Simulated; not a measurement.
Step by step: formation energy of PtTe (P4/mmm) from the elements

This concerns the formation energy of PtTe (P4/mmm) from the elements. Reaction: Te (P3₁21) + Pt (fcc) → PtTe (P4/mmm). The sign is products less reactants. The value is per atom of the solid.

PtTe (P4/mmm), 2 atoms in the cell; this is a structure built by hand that this text hasn't matched to a measured one; metallic (partly filled levels) with PBE. Conventional cell: a = 3.5777 Å, b = 3.5777 Å, c = 3.0580 Å, α = 90.00°, β = 90.00°, γ = 90.00°.

The program with PAW potentials; structures come from PBE+D3(BJ) relaxations, nuclei static, no net charge. The program runs with its default PAW set. Other levels take these structures. The lattices are those relaxed with PBE+D3(BJ), so at other levels the solids can be strained, which adds to the spread. The runs are scalar-relativistic, without spin-orbit coupling.

Total energies of the cells in eV, at zero smearing width. They compare only within one column; the weights balance every element.

```csv
cell,atoms,weight,r2SCAN+D4,PBEsol
PtTe (P4/mmm),2,+3,-19531.56400,-19285.07827
Te (P3₁21),3,−1,-20984.87285,-20704.53799
Pt (fcc),1,−3,-12537.04176,-12383.82037
```

r2SCAN+D4: 3 × (-19531.56400) − (-20984.87285) − 3 × (-12537.04176) = 1.306 eV; dividing by 6 atoms gives 0.22 eV/atom.

PBEsol: 3 × (-19285.07827) − (-20704.53799) − 3 × (-12383.82037) = 0.764 eV; dividing by 6 atoms gives 0.13 eV/atom.

What follows from the r2SCAN+D4 value: A formula unit of PtTe has 2 atoms, so it forms with 0.2177 × 2 = 0.435 eV, or 42.0 kJ/mol at 96.485 kJ/mol per eV.
